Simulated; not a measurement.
Input for (PbS)7/(GeTe)7 rock salt (110) superlattice on PbS (GeTe held in this type, which need not be the stable form):

Input:
```yaml
crystal:
  lattice:
    - [4.249393567, 0.0, 0.0]
    - [0.0, 6.005275956, 0.0]
    - [0.0, 0.0, 29.787894735]
  atoms:
    - { symbol: Pb, position: [0.0, 0.0, 0.0] }
    - { symbol: S, position: [0.0, 0.5, 0.0] }
    - { symbol: Pb, position: [0.5, 0.5, 0.0713275] }
    - { symbol: S, position: [0.5, 0.0, 0.0713275] }
    - { symbol: Pb, position: [0.0, 0.0, 0.142655] }
    - { symbol: S, position: [0.0, 0.5, 0.142655] }
    - { symbol: Pb, position: [0.5, 0.5, 0.2139826] }
    - { symbol: S, position: [0.5, 0.0, 0.2139826] }
    - { symbol: Pb, position: [0.0, 0.0, 0.2853101] }
    - { symbol: S, position: [0.0, 0.5, 0.2853101] }
    - { symbol: Pb, position: [0.5, 0.5, 0.3566376] }
    - { symbol: S, position: [0.5, 0.0, 0.3566376] }
    - { symbol: Pb, position: [0.0, 0.0, 0.4279651] }
    - { symbol: S, position: [0.0, 0.5, 0.4279651] }
    - { symbol: Ge, position: [0.5, 0.5, 0.4993937] }
    - { symbol: Te, position: [0.5, 0.0, 0.4993937] }
    - { symbol: Ge, position: [0.0, 0.0, 0.5709233] }
    - { symbol: Te, position: [0.0, 0.5, 0.5709233] }
    - { symbol: Ge, position: [0.5, 0.5, 0.642453] }
    - { symbol: Te, position: [0.5, 0.0, 0.642453] }
    - { symbol: Ge, position: [0.0, 0.0, 0.7139826] }
    - { symbol: Te, position: [0.0, 0.5, 0.7139826] }
    - { symbol: Ge, position: [0.5, 0.5, 0.7855122] }
    - { symbol: Te, position: [0.5, 0.0, 0.7855122] }
    - { symbol: Ge, position: [0.0, 0.0, 0.8570418] }
    - { symbol: Te, position: [0.0, 0.5, 0.8570418] }
    - { symbol: Ge, position: [0.5, 0.5, 0.9285714] }
    - { symbol: Te, position: [0.5, 0.0, 0.9285714] }
basis:
  ecutwfc: 420
  ecutrho_ratio: 4
  xc_grid: 2
kpoints:
  mp_grid: { grid: [7, 5, 1] }
hamiltonian:
  xc: pbe
  dispersion: none
  pseudopotentials: { kind: paw }
scf:
  n_extra_bands: 24
  occupations: { method: fermi_dirac, width: 0.01 }
output:
  forces: true
  stress: true
  eigenstates:
    kpoints:
      - [0, 0, 0]
      - [0, 0, 0.5]
      - [0.5, 0.5, 0]
      - [0.5, 0, 0]
      - [0, 0.5, 0]
    e_range: [-4.0, 6.0]
    localisation: true
relax:
  f_tol: 0.02
  max_steps: 60
  cell: { fix: [a, b, angles], stress_tol: 0.08 }
```

Computed with PBE (plane waves to 420 eV, PAW). No spin–orbit coupling. Its k-point mesh 7×5×1, Fermi–Dirac width 0.01 eV.

Q: What does the end of the output print (band table and long remarks left out, numbers rounded to eight decimals)?

A: 
```
SCF converged after 6 iterations
Free energy (F): -168592.199630 eV
Harris-Foulkes:  -168592.199630 eV  (|F-HF|=2.91e-11)
Internal energy: -168592.199630 eV  (E = F + TS)
E sigma→0 (E₀):  -168592.199630 eV
Fermi energy:    8.779347 eV
--- Per-component energies (eV) ---
  E_band       = -3253.073748
  E_kinetic    = 4771.528070
  E_local      = -55296.151774  (includes V_loc(G=0)·N_el)
  E_nonlocal   = 3371.600523
  E_hartree    = 26870.953291
  E_xc         = -3621.332648
  E_vxc        = -2713.278028  (∫ρ·V_xc dr)
  E_paw        = -123761.651043  (= ΣΔE_a)
  E_vpaw       = -7128.680823  (= ΣTr[D̂ρ^β])
  E_aug_tail   = 0.000903  (compensation charges beyond the density's cutoff)
  E_ewald      = -20927.146952
  E_smearing   = 0.000000  (= −TS)
  E_closure    = 0.000000  (closes the sum)
  Σ components = -168592.199630   (vs F -168592.199630, Δ=0.00e0)
--- Forces (eV/Å), atoms counted from 1 ---
  atom   1  Pb     0.00000000     0.00000000     0.00148873
  atom   2  S      0.00000000     0.00000000    -0.00530971
  atom   3  Pb     0.00000000     0.00000000    -0.00010576
  atom   4  S      0.00000000     0.00000000     0.00987645
  atom   5  Pb     0.00000000     0.00000000    -0.00201333
  atom   6  S      0.00000000     0.00000000    -0.00684550
  atom   7  Pb    0.00000000     0.00000000     0.00000000
  atom   8  S     0.00000000     0.00000000     0.00000000
  atom   9  Pb     0.00000000     0.00000000     0.00201333
  atom  10  S      0.00000000     0.00000000     0.00684550
  atom  11  Pb     0.00000000     0.00000000     0.00010576
  atom  12  S      0.00000000     0.00000000    -0.00987645
  atom  13  Pb     0.00000000     0.00000000    -0.00148873
  atom  14  S      0.00000000     0.00000000     0.00530971
  atom  15  Ge     0.00000000     0.00000000    -0.00047339
  atom  16  Te     0.00000000     0.00000000     0.00431851
  atom  17  Ge     0.00000000     0.00000000     0.00048953
  atom  18  Te     0.00000000     0.00000000    -0.00563019
  atom  19  Ge     0.00000000     0.00000000     0.00093507
  atom  20  Te     0.00000000     0.00000000     0.00386901
  atom  21  Ge     0.00000000     0.00000000     0.00000000
  atom  22  Te     0.00000000     0.00000000     0.00000000
  atom  23  Ge     0.00000000     0.00000000    -0.00093507
  atom  24  Te     0.00000000     0.00000000    -0.00386901
  atom  25  Ge     0.00000000     0.00000000    -0.00048953
  atom  26  Te     0.00000000     0.00000000     0.00563019
  atom  27  Ge     0.00000000     0.00000000     0.00047339
  atom  28  Te     0.00000000     0.00000000    -0.00431851
  max |Σ_I F_I| component: 3.47e-18 eV/Å
--- Stress (GPa, compression-positive) ---
       -0.015521       0.000000       0.000000
        0.000000       0.068153       0.000000
        0.000000       0.000000      -0.000546
  P = ⅓ Tr σ = 0.0174 GPa (0.174 kbar)
--- Relaxed structure (6 steps of the walk, 6 accepted, 1 SCFs on fresh bases) ---
  F+E_penalty+E_count = -168592.19963016 eV   max|allowed force component| = 9.876e-3 eV/Å   (the final SCF, on the basis selected at the relaxed cell)
  cell:  # Å, volume = 760.2111 Å³
    - [4.24939357, 0.0, 0.0]
    - [0.0, 6.00527596, 0.0]
    - [0.0, 0.0, 29.79025926]
  atoms:
    - { symbol: Pb, position: [0.0, 0.0, 0.00363247] }
    - { symbol: S, position: [0.0, 0.5, -0.00405509] }
    - { symbol: Pb, position: [0.5, 0.5, 0.06958074] }
    - { symbol: S, position: [0.5, 0.0, 0.07314781] }
    - { symbol: Pb, position: [0.0, 0.0, 0.14344566] }
    - { symbol: S, position: [0.0, 0.5, 0.14174280] }
    - { symbol: Pb, position: [0.5, 0.5, 0.21398256] }
    - { symbol: S, position: [0.5, 0.0, 0.21398256] }
    - { symbol: Pb, position: [0.0, 0.0, 0.28451947] }
    - { symbol: S, position: [0.0, 0.5, 0.28622233] }
    - { symbol: Pb, position: [0.5, 0.5, 0.35838439] }
    - { symbol: S, position: [0.5, 0.0, 0.35481732] }
    - { symbol: Pb, position: [0.0, 0.0, 0.42433266] }
    - { symbol: S, position: [0.0, 0.5, 0.43202022] }
    - { symbol: Ge, position: [0.5, 0.5, 0.49570324] }
    - { symbol: Te, position: [0.5, 0.0, 0.50466790] }
    - { symbol: Ge, position: [0.0, 0.0, 0.57318078] }
    - { symbol: Te, position: [0.0, 0.5, 0.56915328] }
    - { symbol: Ge, position: [0.5, 0.5, 0.64186340] }
    - { symbol: Te, position: [0.5, 0.0, 0.64364267] }
    - { symbol: Ge, position: [0.0, 0.0, 0.71398256] }
    - { symbol: Te, position: [0.0, 0.5, 0.71398256] }
    - { symbol: Ge, position: [0.5, 0.5, 0.78610172] }
    - { symbol: Te, position: [0.5, 0.0, 0.78432246] }
    - { symbol: Ge, position: [0.0, 0.0, 0.85478434] }
    - { symbol: Te, position: [0.0, 0.5, 0.85881185] }
    - { symbol: Ge, position: [0.5, 0.5, 0.93226189] }
    - { symbol: Te, position: [0.5, 0.0, 0.92329723] }
```

Cost: around 15 core-minutes (rough).
